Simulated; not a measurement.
SiS2 (Ibam, No. 72), treated with r²SCAN-D4 (PAW).

Settings: plane-wave cutoff 560 eV, 8×8×8 k mesh, Fermi–Dirac smearing 0.01 eV, scalar-relativistic PAW data made under PBE.

Cell (relaxed at this level):

Space group Ibam (No. 72); a = 5.540 Å, b = 9.650 Å, c = 5.523 Å, α = β = γ = 90.00°

```csv
atom,site,symmetry,x,y,z
Si,4a,222,0.0000,0.0000,0.2500
S,8j,..m,0.2901,0.3826,0.0000
```
(The calculation used a cell of 6 atoms; values per cell refer to that cell.)

Problem. What does this level give for the bulk modulus, band gap, smallest direct gap on the k points sampled and Γ–Γ gap?

Solution. 
- bulk modulus = 11.1 GPa
- band gap = 3.16 eV (indirect)
- smallest direct gap on the k points sampled = 3.51 eV
- Γ–Γ gap = 4.43 eV

Note: the bulk modulus comes from volumes at which shape and atoms were relaxed.

The program is an electronic-structure code.
